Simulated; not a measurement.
**(SrTiO3)1/(SrZrO3)8 cubic perovskite (001) superlattice on SrZrO3 (SrZrO3 held in this type, which need not be the stable form; untilted and non-polar, as the cell's symmetry holds it, where a distortion can lie lower)**

A (001) superlattice of 1 unit cells of SrTiO3 and 8 of SrZrO3 (both in the cubic perovskite type), in-plane lattice that of SrZrO3; the cell holds Sr9O27Ti1Zr8 (SrZrO3 held in this type, which need not be the stable form; untilted and non-polar, as the cell's symmetry holds it, where a distortion can lie lower).

Level of theory: PBE (plane waves to 420 eV, PAW). No spin–orbit coupling; the runs are not spin-polarised; PBE gaps are too small against experiment. Its k-point mesh 6×6×1, Fermi–Dirac width 0.01 eV.

The period is 37.19 Å and the in-plane lattice vector is 4.172 Å. The strain of bulk SrTiO3 held on this lattice, in plane and along the normal comes out as +5.98 %, then -3.04 % and the PBE gap of the superlattice over the mesh and listed points off it comes out as 1.84 eV.

```yaml
crystal:
  lattice:
    - [4.17207, 0.00000, 0.00000]
    - [0.00000, 4.17207, 0.00000]
    - [0.00000, 0.00000, 37.19407]
  atoms:
    - { symbol: Sr, position: [0.00000, 0.00000, 0.00051] }
    - { symbol: O, position: [0.50000, 0.50000, 0.99973] }
    - { symbol: Ti, position: [0.50000, 0.50000, 0.05088] }
    - { symbol: O, position: [0.50000, 0.00000, 0.05088] }
    - { symbol: O, position: [0.00000, 0.50000, 0.05088] }
    - { symbol: Sr, position: [0.00000, 0.00000, 0.10125] }
    - { symbol: O, position: [0.50000, 0.50000, 0.10202] }
    - { symbol: Zr, position: [0.50000, 0.50000, 0.15858] }
    - { symbol: O, position: [0.50000, 0.00000, 0.15855] }
    - { symbol: O, position: [0.00000, 0.50000, 0.15855] }
    - { symbol: Sr, position: [0.00000, 0.00000, 0.21405] }
    - { symbol: O, position: [0.50000, 0.50000, 0.21436] }
    - { symbol: Zr, position: [0.50000, 0.50000, 0.27051] }
    - { symbol: O, position: [0.50000, 0.00000, 0.27048] }
    - { symbol: O, position: [0.00000, 0.50000, 0.27048] }
    - { symbol: Sr, position: [0.00000, 0.00000, 0.32646] }
    - { symbol: O, position: [0.50000, 0.50000, 0.32653] }
    - { symbol: Zr, position: [0.50000, 0.50000, 0.38263] }
    - { symbol: O, position: [0.50000, 0.00000, 0.38263] }
    - { symbol: O, position: [0.00000, 0.50000, 0.38263] }
    - { symbol: Sr, position: [0.00000, 0.00000, 0.43869] }
    - { symbol: O, position: [0.50000, 0.50000, 0.43871] }
    - { symbol: Zr, position: [0.50000, 0.50000, 0.49479] }
    - { symbol: O, position: [0.50000, 0.00000, 0.49479] }
    - { symbol: O, position: [0.00000, 0.50000, 0.49479] }
    - { symbol: Sr, position: [0.00000, 0.00000, 0.55088] }
    - { symbol: O, position: [0.50000, 0.50000, 0.55088] }
    - { symbol: Zr, position: [0.50000, 0.50000, 0.60696] }
    - { symbol: O, position: [0.50000, 0.00000, 0.60696] }
    - { symbol: O, position: [0.00000, 0.50000, 0.60696] }
    - { symbol: Sr, position: [0.00000, 0.00000, 0.66306] }
    - { symbol: O, position: [0.50000, 0.50000, 0.66305] }
    - { symbol: Zr, position: [0.50000, 0.50000, 0.71912] }
    - { symbol: O, position: [0.50000, 0.00000, 0.71913] }
    - { symbol: O, position: [0.00000, 0.50000, 0.71913] }
    - { symbol: Sr, position: [0.00000, 0.00000, 0.77529] }
    - { symbol: O, position: [0.50000, 0.50000, 0.77522] }
    - { symbol: Zr, position: [0.50000, 0.50000, 0.83125] }
    - { symbol: O, position: [0.50000, 0.00000, 0.83128] }
    - { symbol: O, position: [0.00000, 0.50000, 0.83128] }
    - { symbol: Sr, position: [0.00000, 0.00000, 0.88770] }
    - { symbol: O, position: [0.50000, 0.50000, 0.88739] }
    - { symbol: Zr, position: [0.50000, 0.50000, 0.94317] }
    - { symbol: O, position: [0.50000, 0.00000, 0.94320] }
    - { symbol: O, position: [0.00000, 0.50000, 0.94320] }
```
